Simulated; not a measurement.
```yaml
crystal:
  lattice:
    - [3.15936, 0.00000, 0.00000]
    - [-1.57968, 2.73608, 0.00000]
    - [0.00000, 0.00000, 31.72000]
  atoms:
    - { symbol: S, position: [0.66667, 0.33333, 0.29454] }
    - { symbol: W, position: [0.33333, 0.66667, 0.34379] }
    - { symbol: S, position: [0.66667, 0.33333, 0.39765] }
    - { symbol: Zr, position: [0.00000, 0.00000, 0.46590] }
    - { symbol: Zr, position: [0.66667, 0.33333, 0.54530] }
    - { symbol: Zr, position: [0.00000, 0.00000, 0.62783] }
    - { symbol: Zr, position: [0.66667, 0.33333, 0.70550] }
```

Levels used, each named beside its values: PBE+D3(BJ) (plane waves to 420 eV, PAW); PBE (plane waves to 420 eV, PAW); r2SCAN (plane waves to 500 eV, PAW). Geometries and values that name no level are of the first. Spin–orbit coupling is left out; with elements this heavy it can move edges by tenths of an eV. Its k-point mesh 15×15×1, Fermi–Dirac width 0.05 eV. A dipole correction is on.

**Question.** Name the layers and their stacking, and give its binding and band alignment.

**Answer.** Zr-slab (1×1) on WS2 (1×1), started at antiparallel, shifted by (1/3,2/3) (WS2 trigonal-prismatic (1H); facing atoms over hollows or bridges; layers strained to one cell); the local minimum reached from a spacing of 2.9 Å, and another start can end elsewhere.
step of the vacuum level across the stack (top less bottom): -0.29 eV
in-plane strain of Zr-slab against the same thin slab relaxed alone: +0.3 %
interaction energy of the frozen layers: -120.4 meV/Å²
interaction energy without the D3 term at this geometry: -52.3 meV/Å²
interaction energy at r2SCAN, without a dispersion term, at this geometry: -70.1 meV/Å²
spacing and interaction energy when relaxed at plain PBE: 2.3 Å and -54.3 meV/Å²
work functions of the lower and upper faces: 4.55 and 4.26 eV
estimate of the barrier from a rigid shift of the sheet's edges: withheld, since binding this strong or this close can mix the sheet's bands with the metal's
work function of the free Zr-slab face: 4.25 eV
electron barrier by the Schottky–Mott rule, from the layers frozen as in the stack: 0.36 eV
